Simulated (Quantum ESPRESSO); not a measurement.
A self-consistent single point of KCl (P1, 2 atoms in the cell) with Quantum ESPRESSO.

Computed with PBE, PseudoDojo standard norm-conserving (PBE) pseudopotentials (plane waves; Quantum ESPRESSO).

The change in words: lattice scaled by 0.98. Reference geometry:
```
CELL_PARAMETERS angstrom
      0.00000     3.14187     3.14187
      3.14187     0.00000     3.14187
      3.14187     3.14187     0.00000
ATOMIC_POSITIONS crystal
  K  0.99907 0.99961 0.99974
  Cl 0.50093 0.50039 0.50026
```

Reference input (self-consistent single point, DFT, PBE, plane waves, PseudoDojo standard norm-conserving (PBE) pseudopotentials): ecutwfc = 75 Ry; occupations = fixed; potentials = {K: K.upf, Cl: Cl.upf}; K_POINTS = automatic 5 5 5 0 0 0; nbnd = 14; conv_thr = 1e-10 Ry; mixing_beta = 0.3. This run's input differs from it in these lines:

```diff
@@ -23,5 +23,5 @@
 CELL_PARAMETERS angstrom
-   0.000000000     3.141870000     3.141870000
-   3.141870000     0.000000000     3.141870000
-   3.141870000     3.141870000     0.000000000
+   0.000000000     3.079033000     3.079033000
+   3.079033000     0.000000000     3.079033000
+   3.079033000     3.079033000     0.000000000
 ATOMIC_POSITIONS crystal
```

Output (repeated stretches shortened):

```
     Self-consistent Calculation

     iteration #  1     ecut=    75.00 Ry     beta= 0.30

     Threshold (ethr) on eigenvalues was too large:
     Diagonalizing with lowered threshold

     total energy              =     -93.18946201 Ry
     estimated scf accuracy    <       0.06762881 Ry

     iteration #  2     ecut=    75.00 Ry     beta= 0.30

     total energy              =     -93.19148883 Ry
     estimated scf accuracy    <       0.01215000 Ry

     iteration #  3     ecut=    75.00 Ry     beta= 0.30
     c_bands:  1 eigenvalues not converged
     c_bands:  1 eigenvalues not converged
     c_bands:  1 eigenvalues not converged
     c_bands:  1 eigenvalues not converged

     total energy              =     -93.19404899 Ry
     estimated scf accuracy    <       0.00157429 Ry

   [... 5 blocks of this kind left out ...]

     iteration #  9     ecut=    75.00 Ry     beta= 0.30

     total energy              =     -93.19423374 Ry
     estimated scf accuracy    <          4.0E-10 Ry

     iteration # 10     ecut=    75.00 Ry     beta= 0.30
     End of self-consistent calculation

     highest occupied, lowest unoccupied level (ev):     1.3613    6.7843

!    total energy              =     -93.19423375 Ry
     estimated scf accuracy    <          4.9E-11 Ry

     convergence has been achieved in  10 iterations

     Forces acting on atoms (cartesian axes, Ry/au):

     atom    1 type  1   force =     0.00027326    0.00050330    0.00055642
     atom    2 type  2   force =    -0.00027326   -0.00050330   -0.00055642

     Total force =     0.001129     Total SCF correction =     0.000005

          total   stress  (Ry/bohr**3)                   (kbar)     P=       22.36
   0.00015190  -0.00000002  -0.00000002           22.35       -0.00       -0.00
  -0.00000002   0.00015199  -0.00000004           -0.00       22.36       -0.01
  -0.00000002  -0.00000004   0.00015202           -0.00       -0.01       22.36

   JOB DONE.
```

The run converged in 10 iterations. Against the reference run the free energy goes up by 17.0 meV/atom, the pressure goes from 0.83 to 2.24 GPa, the largest force goes from 0.016 to 0.021 eV/Å and the gap on the mesh goes from 5.205 to 5.423 eV.

The starting cell comes from a database of computed structures (which also holds hypothetical and non-ambient phases and stackings), without a prior relaxation at this level. Its atoms were displaced at random from the sites of space group no. 225. For this run, on top of that: lattice scaled by 0.98.

Cost on one core of a shared machine: roughly 70 s.
